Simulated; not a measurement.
**Energy of CsCl-type CaO (model structure) less that of rock-salt CaO, by level of theory**

No measured value is used here.

```csv
level (code),value (meV/atom)
LDA,?
PBE,491
PBEsol,461
r²SCAN,?
HSE06,500
PBE0,499
```

Q: What belongs in the gaps?

A: 
- LDA, value (meV/atom): 445
- r²SCAN, value (meV/atom): 477

Values are at the level's own relaxed cell; PBE0 at the r²SCAN cell. The program's density-functional and Hartree–Fock values are scalar-relativistic unless marked +SOC, with PAW data made under PBE.

A model structure was made by putting elements into a prototype or built by hand; it is no filed structure, need not be a known phase, and can be a saddle point held by its symmetry.
